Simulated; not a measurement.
```
CELL_PARAMETERS angstrom
      4.39655     0.00000     0.00000
      0.00000     4.39655     0.00000
      0.00000     0.00000    21.21766
ATOMIC_POSITIONS crystal
  Se 0.25000 0.75000 0.35631
  Pb 0.75000 0.25000 0.35981
  Se 0.75000 0.25000 0.50000
  Pb 0.25000 0.75000 0.50000
  Se 0.25000 0.75000 0.64369
  Pb 0.75000 0.25000 0.64019
```

No spin polarisation.

Calculations: PBE (PAW; 420 eV plane waves; scalar-relativistic without spin-orbit coupling), earlier PAW set. Γ-centred 8×8×1 mesh, Fermi–Dirac width 0.05 eV. The cell is a slab with vacuum along z.

Predict the band gap and layer's space group.

The band gap is 0.81 eV and the layer's space group (with vacuum) comes out as P4/mmm (No. 123).

With Pb present, leaving out spin-orbit coupling can change the band edges. Stability against distortions was not tested. The cell was made from PbSe in the rock salt structure (space group Fm-3m, No. 225) by this change: a free-standing slab of 3 layers (6 atoms, 2 a layer) is cut normal to the z axis, with 15 Å of vacuum and the in-plane cell held at bulk.
